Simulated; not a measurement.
Consider K in the bcc (W type) structure (space group Im-3m, No. 229; a = 5.2881 Å; relaxed with 0.1 eV smearing). Axes: x, y, z lie along the cube axes.

Structures relaxed with PBE/PAW, no spin-orbit coupling.

Base:

Simulated powder pattern, Cu Kα1, λ = 1.54056 Å (kinematic, ideal powder, no thermal factors, no anomalous dispersion; the 10 strongest lines at most, above 2 %, up to 2θ = 90°):

```
2θ (°)  I/Imax (%)    hkl
------  ----------  -----
23.78          100  (110)
33.87           19  (200)
41.81           39  (211)
48.66           12  (220)
54.86           16  (310)
60.61          3.7  (222)
66.05           17  (321)
76.34          7.9  (411)
81.30          4.4  (420)
86.19          3.9  (332)
```

After one change:

Simulated powder pattern, Cu Kα1, λ = 1.54056 Å (kinematic, ideal powder, no thermal factors, no anomalous dispersion; the 10 strongest lines at most, above 2 %, up to 2θ = 90°):

```csv
2θ (°),I/Imax (%)
23.71,100
23.96,49
33.43,9.7
34.14,18
41.55,20
41.99,38
48.53,12
54.21,8.1
65.64,8.4
66.19,8.2
```

Q: Which change produced these results?
A) uniaxial strain ε_zz = −2.62 %
B) isotropic strain +1.20 %
C) biaxial strain −0.76 %, plane normal [001], relaxed out of plane
D) biaxial strain −1.95 %, plane normal [001], relaxed out of plane

A: C, biaxial strain −0.76 %, plane normal [001], relaxed out of plane. Its volume per atom is 73.77 Å³ against 73.94 Å³, and its space group is I4/mmm (No. 139).

Stability against distortions was not tested.
